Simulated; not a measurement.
# Interlayer binding energy of brucite Mg(OH)2 (model structure) at several levels of theory

No measured value is used here.

Put these levels in order of the interlayer binding energy that they give for brucite Mg(OH)2 (model structure), smallest first: LDA, PBE, rVV10.

PBE (9.8 meV/Å²), rVV10 (33.7 meV/Å²), LDA (42.4 meV/Å²)

Unless a cell is named, each level is at its own relaxed cell (LDA 7.39, PBE 8.52, rVV10 8.18 Å³/atom).

Each level is taken at its own relaxed cell. The program's density-functional and Hartree–Fock values are scalar-relativistic unless marked +SOC, with PAW data made under PBE.

A model structure was made by putting elements into a prototype or built by hand; it is no filed structure, need not be a known phase, and can be a saddle point held by its symmetry.
